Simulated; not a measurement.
**What uniaxial strain ε_xx = +2.00 % does to ZrB2**

The reference is ZrB2 (space group P6/mmm, No. 191; a = 3.171 Å, c = 3.542 Å; relaxed with 0.1 eV smearing). Axes: x lies along a and z along c of the hexagonal cell.

The change: uniaxial strain ε_xx = +2.00 %, all other strain components held at zero; the atoms relax in the strained cell.

Method: PBE (PAW, without spin-orbit coupling). Γ-centred 21×21×16 mesh, Fermi–Dirac width 0.1 eV.

The volume per atom rises by 0.21 Å³, from 10.28 Å³ to 10.49 Å³ and the space group becomes Cmmm (No. 65) (base: P6/mmm (No. 191)). The shortest interatomic distance shrinks by 0.004 Å, from 1.831 Å to 1.827 Å and the energy goes up by 6.9 meV/atom. The pressure (mean of the normal stresses, compression positive) goes from zero to -4.6 GPa and the band gap is still zero. The stress (xx, yy, zz, yz, xz, xy; compression positive) comes out as (-10.6, -1.0, -2.3, 0.0, 0.0, 0.0) GPa.

Final structure:

```yaml
crystal:
  lattice:
    - [3.23486, 0.00000, 0.00000]
    - [-1.61743, 2.74654, 0.00000]
    - [0.00000, 0.00000, 3.54182]
  atoms:
    - { symbol: Zr, position: [0.00000, 0.00000, 0.00000] }
    - { symbol: B, position: [0.66628, 0.33256, 0.50000] }
    - { symbol: B, position: [0.33372, 0.66744, 0.50000] }
```

Stability against distortions was not tested. All final runs are without spin polarisation.
